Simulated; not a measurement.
GaAs, response to strain

The reference is GaAs in the zinc blende structure (space group F-43m, No. 216; a = 5.659 Å). Axes: x, y, z lie along the cube axes.

Strains are applied to the cell and any free atomic positions relax; under biaxial strain the out-of-plane vector relaxes too.

Computed with plane-wave PAW DFT at the PBEsol level (unnamed code 420 eV), without spin-orbit coupling.

Notes on the quantities. in-plane stress: mean in-plane stress (compression positive).

```json
[
 {"case": "base", "ratio −ε⊥/ε∥": "–", "in-plane stress": "–", "gap character": "direct at Γ"},
 {"case": "biaxial strain −2.50 %, plane normal [111], relaxed out of plane", "ratio −ε⊥/ε∥": "0.48", "in-plane stress": "+4.4 GPa", "gap character": "direct at Γ"},
 {"case": "biaxial strain −2.08 %, plane normal [111], relaxed out of plane", "ratio −ε⊥/ε∥": "0.48", "in-plane stress": "+3.6 GPa", "gap character": "direct at Γ"},
 {"case": "biaxial strain −1.67 %, plane normal [111], relaxed out of plane", "ratio −ε⊥/ε∥": "0.47", "in-plane stress": "+2.9 GPa", "gap character": "direct at Γ"},
 {"case": "biaxial strain −1.25 %, plane normal [111], relaxed out of plane", "ratio −ε⊥/ε∥": "0.47", "in-plane stress": "+2.1 GPa", "gap character": "direct at Γ"},
 {"case": "biaxial strain −0.83 %, plane normal [111], relaxed out of plane", "ratio −ε⊥/ε∥": "0.47", "in-plane stress": "+1.4 GPa", "gap character": "direct at Γ"},
 {"case": "biaxial strain −0.42 %, plane normal [111], relaxed out of plane", "ratio −ε⊥/ε∥": "–", "in-plane stress": "+0.7 GPa", "gap character": "direct at Γ"},
 {"case": "biaxial strain +0.42 %, plane normal [111], relaxed out of plane", "ratio −ε⊥/ε∥": "–", "in-plane stress": "-0.7 GPa", "gap character": "direct at Γ"},
 {"case": "biaxial strain +2.08 %, plane normal [111], relaxed out of plane", "ratio −ε⊥/ε∥": "0.44", "in-plane stress": "-3.0 GPa", "gap character": "–"},
 {"case": "biaxial strain +2.50 %, plane normal [111], relaxed out of plane", "ratio −ε⊥/ε∥": "0.44", "in-plane stress": "-3.6 GPa", "gap character": "indirect, Γ–S₀ (7 % along) → Γ"}
]
```

PBEsol puts the unstrained gap at only 0.42 eV, far below the measured one, and tension narrows it further. The indirect character at +2.50 % rests on this too small gap and shouldn't be expected of real GaAs. Stability against distortions was not tested. Labels are those of the standard path for the cell's own space group.
